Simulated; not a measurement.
# How far PBE and r2SCAN part for TiSi2, pressure −1 GPa

The parent structure is TiSi2 (space group Fddd, No. 70; a = 4.806 Å, b = 8.265 Å, c = 8.565 Å).

(Cell as relaxed with PBE.)

Levels (PAW): PBE (420 eV, spin-orbit coupling left out); r2SCAN (500 eV, scalar-relativistic without spin-orbit coupling).

Each level relaxes its own structure.

```json
[
 {"base": "volume per atom", "PBE": "14.18 Å³", "r2SCAN": "13.96 Å³"},
 {"base": "band gap", "PBE": "zero", "r2SCAN": "zero"}
]
```

Modification: hydrostatic tension (pressure −1 GPa).

```json
[
 {"quantity": "volume per atom", "PBE": "14.28 Å³", "r2SCAN": "(withheld)"},
 {"quantity": "band gap", "PBE": "zero", "r2SCAN": "(withheld)"}
]
```

Problem. Given the PBE results, estimate those of r2SCAN.

Solution. 
- volume per atom, r2SCAN: 14.06 Å³
- band gap, r2SCAN: zero

PBE's volume per atom lies 0.22 Å³ above r2SCAN's (1.6 %); the two agree on the band gap. Neither level is exact; r2SCAN is the comparison here, not a measurement.

Load acts through the strain it causes; cell and atoms are relaxed under it. No phonon test of stability was made. All final runs are without spin polarisation.
